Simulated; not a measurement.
## A computed series for Cu3Au: response to strain

The parent structure is Cu$_{3}$Au in the Cu3Au type structure (space group Pm-3m, No. 221; a = 3.781 Å; relaxed with 0.1 eV smearing). Axes: x, y, z lie along the cube axes.

Strains are applied to the cell and any free atomic positions relax; under biaxial strain the out-of-plane vector relaxes too.

Method: DFT with PBE, PAW potentials and a 420 eV plane-wave cutoff, no spin-orbit coupling.

Candidates:
(a) biaxial strain +2.60 %, plane normal [111], relaxed out of plane
(b) uniaxial strain ε_xx = −1.26 %
(c) isotropic strain −2.72 %

Notes on the quantities. energy relative to the base: free energy F.

Q: Order them by energy relative to the base, highest first.

A: (c) isotropic strain −2.72 % (+45 meV/atom), (a) biaxial strain +2.60 %, plane normal [111], relaxed out of plane (+12 meV/atom), (b) uniaxial strain ε_xx = −1.26 % (+1.2 meV/atom)

Stability against distortions was not tested. All final runs are without spin polarisation.
